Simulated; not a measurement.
## MoSe2 (1×1) on TaS2 (1×1), started at parallel, shifted by (1/3,2/3) (TaS2 trigonal-prismatic (1H); MoSe2 trigonal-prismatic (1H); facing atoms over hollows or bridges; layers strained to one cell)

Level of theory: PBE+D3(BJ) (plane waves to 420 eV, PAW). Scalar-relativistic, without spin–orbit coupling; the runs are not spin-polarised. Its k-point mesh 15×15×1, Fermi–Dirac width 0.05 eV. A dipole correction is on.

* **gap between facing atomic planes**: 2.87 Å
* **step of the vacuum level across the stack (top less bottom)**: -0.67 eV
* **in-plane strain of MoSe2 against the same sheet relaxed alone**: +0.9 %
* **interaction energy of the frozen layers**: -35.6 meV/Å²
* **interaction energy without the D3 term at this geometry**: +4.6 meV/Å²
* **work functions of the lower and upper faces**: 5.97 and 5.30 eV
* **electron and hole barriers of MoSe2, by shifting the isolated sheet's edges rigidly with the potential inside it**: 1.43 and 0.03 eV
* **work function of the free TaS2 face**: 5.90 eV
* **electron barrier by the Schottky–Mott rule, from the layers frozen as in the stack**: 2.03 eV

```yaml
crystal:
  lattice:
    - [3.31285, 0.00000, 0.00000]
    - [-1.65642, 2.86901, 0.00000]
    - [0.00000, 0.00000, 27.58000]
  atoms:
    - { symbol: S, position: [0.66667, 0.33333, 0.33090] }
    - { symbol: Ta, position: [0.33333, 0.66667, 0.38783] }
    - { symbol: S, position: [0.66667, 0.33333, 0.44440] }
    - { symbol: Se, position: [0.00000, 0.00000, 0.54839] }
    - { symbol: Mo, position: [0.66667, 0.33333, 0.60863] }
    - { symbol: Se, position: [0.00000, 0.00000, 0.66897] }
```
